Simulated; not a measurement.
## A computed series for C: response to strain

Base system: C in the diamond structure (space group Fd-3m, No. 227; a = 3.560 Å). Axes: x, y, z lie along the cube axes.

Strains are applied to the cell, with its other strains held at zero, and any free atomic positions relax.

Computed with r2SCAN/PAW, no SOC.

```json
[
 {"change": "base", "gap character": "indirect, Γ → Γ–X (71 % along)", "electron mass": "1.8 mₑ along k, 0.28 mₑ across (off the special points)", "smallest direct gap": "5.90 eV"},
 {"change": "uniaxial strain ε_zz = −3.00 %", "gap character": "indirect, Γ → Γ–M (75 % along)", "electron mass": "1.5 mₑ along k, 0.27 mₑ across (off the special points)", "smallest direct gap": "5.40 eV"},
 {"change": "uniaxial strain ε_zz = −2.50 %", "gap character": "indirect, Γ → Γ–M (75 % along)", "electron mass": "1.5 mₑ along k, 0.27 mₑ across (off the special points)", "smallest direct gap": "5.48 eV"},
 {"change": "uniaxial strain ε_zz = −2.00 %", "gap character": "indirect, Γ → Γ–M (75 % along)", "electron mass": "1.5 mₑ along k, 0.28 mₑ across (off the special points)", "smallest direct gap": "5.56 eV"},
 {"change": "uniaxial strain ε_zz = −1.50 %", "gap character": "indirect, Γ → Γ–M (75 % along)", "electron mass": "1.5 mₑ along k, 0.28 mₑ across (off the special points)", "smallest direct gap": "5.65 eV"},
 {"change": "uniaxial strain ε_zz = −1.00 %", "gap character": "indirect, Γ → Γ–M (71 % along)", "electron mass": "1.6 mₑ along k, 0.27 mₑ across (off the special points)", "smallest direct gap": "5.73 eV"},
 {"change": "uniaxial strain ε_zz = −0.50 %", "gap character": "indirect, Γ → Γ–M (71 % along)", "electron mass": "1.6 mₑ along k, 0.27 mₑ across (off the special points)", "smallest direct gap": "5.81 eV"}
]
```

Masses are band curvatures over ±0.01 Å⁻¹ around the edge. Along k means along the line from Γ to the band edge. Whether these cells are dynamically stable was not tested. k-point labels follow each cell's own Brillouin zone: Γ–M of the strained cells is the cubic cell's Γ–X line along z. Band edges are located on sampled k-points, so the change between 71 % and 75 % reflects the sampling, not a jump of the band edge. The masses are taken at these sampled points, and those along k are rough: the step from 1.8 to 1.6 mₑ at the smallest strain should not be read as an effect of strain.
